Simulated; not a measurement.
# Short convergence ladders for the (001) slab of Y2C(NO)2 (cut from a parent of space group no. 164; 7 atoms in the cell)

```xyz
7
Lattice="3.7175 0.0000 0.0000 -1.8587 3.2194 0.0000 0.0000 0.0000 20.5129" Properties=species:S:1:pos:R:3 pbc="T T T"
Y      0.0000     2.1463     7.6090
Y      1.8587     1.0731    12.9039
C      0.0000     0.0000    10.2565
N      0.0000     0.0000    11.4891
N      0.0000     0.0000     9.0238
O      0.0000     2.1463    13.5129
O      1.8587     1.0731     7.0000
```

Base method: PBEsol, default PAW files made with PBE (plane waves).

Base settings: basis.ecutwfc = 420 eV; kpoints.mp_grid.grid = 7 7 1; hamiltonian.xc = pbesol; hamiltonian.pseudopotentials = {kind: paw} (the program's default PAW files); scf.occupations.method = fermi_dirac; scf.occupations.width = 0.01 eV.

The count of work is k-points × plane waves × bands × iterations; it is no time. 

**The k-point mesh**

Only quantities that move along the ladder and can be compared are tabulated.

| kpoints.mp_grid.grid | free energy less the last step's (meV/atom) | largest difference of a force vector from the last step's (eV/Å) | gap on the mesh (eV) | count of work / last |
|---|---|---|---|---|
| 2 2 1 | 30.75 | 0.259 | 3.414 | 0.057 |
| 3 3 1 | 0.41 | 0.021 | 3.437 | 0.075 |
| 4 4 1 | 0.31 | 0.003 | 3.438 | 0.10 |
| 5 5 1 | 0.08 | 0.000 | 3.438 | 0.12 |
| 6 6 1 | -0.01 | 0.000 | 3.438 | 0.17 |
| 7 7 1 | -0.04 | 0.000 | 3.438 | 0.20 |
| 8 8 1 | -0.01 | 0.000 | 3.438 | 0.25 |
| 9 9 1 | -0.01 | 0.000 | 3.438 | 0.30 |
| 10 10 1 | 0.00 | 0.000 | 3.438 | 0.35 |
| 12 12 1 | 0.00 | 0.000 | 3.438 | 0.47 |
| 14 14 1 | -0.02 | 0.000 | 3.438 | 0.60 |
| 16 16 1 | -0.01 | 0.000 | 3.438 | 0.75 |
| 19 19 1 | 0.00 | 0.000 | 3.438 | 1.0 |

Coarsest kpoints.mp_grid.grid that holds the forces within 0.01 eV/Å of the last step, with all finer ones: 4 4 1, at 0.10 of the last step's count of work; the step before is off by 0.021 eV/Å.

Coarsest kpoints.mp_grid.grid that holds the free energy within 2 meV/atom of the last step, with all finer ones: 3 3 1, at 0.075 of the last step's count of work; the step before is off by 31 meV/atom.

**The depth of the slab**

The mesh stays at the base's, so the ladder's end is converged at best in this setting alone.

Only quantities that move along the ladder and can be compared are tabulated.

```csv
atoms,gap on the mesh (eV),count of work / last
7,3.438,0.079
14,3.620,0.29
21,3.648,0.55
28,3.653,1.0
```

Smallest size that holds the gap on the mesh within 0.05 eV of the last step, with all finer ones: 14, at 0.29 of the last step's count of work; the step before is off by 0.21 eV.

On the base run: the starting cell comes from a database of computed structures (which also holds hypothetical and non-ambient phases and stackings), without a prior relaxation at this level. The slab is cut from that crystal, and its faces are unrelaxed. Its lattice was rescaled by up to half a per cent. Spin polarisation is off, though cut faces can carry moments; a gap of a slab can lie between surface states.

Keys are those of the program.
